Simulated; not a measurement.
TlCl: strain along the normal

TlCl (CsCl type, Pm-3m, 26.775 Å³/atom at rest) under an equal strain ε in the (001) plane with the normal axis free, as in a coherent film. PBEsol in a plane-wave DFT program (PAW, default set), 420 eV, 9×9×9 Γ-centred mesh, Fermi-Dirac smearing 0.05 eV; ions are relaxed within the symmetry of each cell.

Here s stands for strain and y for normal strain.

| strain (%) | normal strain (%) |
|---|---|
| -1.50 | 1.38 |
| -1.00 | 0.91 |
| -0.50 | 0.44 |
| 0.00 | 0.00 |
| 0.50 | -0.45 |
| 1.00 | -0.88 |
| 1.50 | -1.29 |
| 3.00 | ? |

The 7 complete rows are fitted with a straight line, y against s. Means: s 0, y 0.016. About the means, the sum of products is -6.2400 and the sum of squares of s is 7.0000; the slope is their ratio. Least squares gives y = 0.016 - 0.8914·s. Residuals (row less fit): 0.027, 0.003, -0.022, -0.016, -0.020, -0.005, 0.031; standard error 0.024 (degrees of freedom: 5). The slope, -0.89 ± 0.01, is the elastic response of the normal axis, −2C12/C11 for this plane.

What does the fit predict for y at s = 3.00, and how far is the calculated value from it?

y = 0.016 - 0.8914 × 3.0 = -2.658%. The calculation gives -2.41%, 0.248% above the prediction (6.5 % of the range of y in the table). The row lies outside the fitted rows, so this is an extrapolation. From the scatter of the fitted rows alone, a prediction at this place has a standard error of 0.037%, so the miss is 6.7 times that.

One order more, fitted to all 13 runs of the series, follows each within 0.01, so the miss is the next term of a smooth law. The primitive cell can neither tilt nor turn polar against its symmetry, as such crystals can under strain. Rows are the converged runs of the series near zero and its far end; series whose fitted rows scatter by over a few per cent of the range, as at a crossing or softening among them, aren't shown in this form. Most that stay on the fit to the last digits aren't either.
